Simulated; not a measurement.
BaSnO₃ under load (space group Pm-3m), PBEsol with spin-orbit coupling, rigid bands run with an electronic-structure code. Condition of this run: hydrostatic pressure 10 GPa (the target of the relaxation). Band gap 1.60 eV, N_c = 2.44e18 cm⁻³ and N_v = 3.15e20 cm⁻³ at 300 K, conductivity masses of 0.212 mₑ (electrons) and 1.85 mₑ (holes). Take k_BT = 0.02585 eV.

Question: What thermal injection velocity √(2k_BT/πm) limits a ballistic channel?

Answer: 1.17e7 cm/s for electrons and 3.96e6 cm/s for holes, a ratio of √(m_h/m_e) = 2.95, for dilute carriers.

Question: A film of it is 5 nm thick. Estimate the confinement energies in an infinite well.

Answer: ħ²π²/(2m t²) = 0.376 eV·nm²/(m/mₑ × t²) gives 70.9 meV for electrons and 8.13 meV for holes, so the gap would widen to about 1.68 eV. Finite barriers and nonparabolic bands lower this, and with several valleys or bands the heaviest mass along the normal sets the lowest level, not this average.

Question: Find the intrinsic carrier density and the intrinsic Fermi level.

Answer: n_i = √(N_c N_v) exp(−E_g/2k_BT) = 2.77e19 × exp(−30.95) = 1.0e6 cm⁻³. The level lies (k_BT/2) ln(N_v/N_c) = 63 meV from mid-gap (positive towards the conduction band). Each 0.1 eV added to the gap lowers n_i by a factor of 6.9.

Rigid bands with the computed gap; masses take one relaxation time for all states.
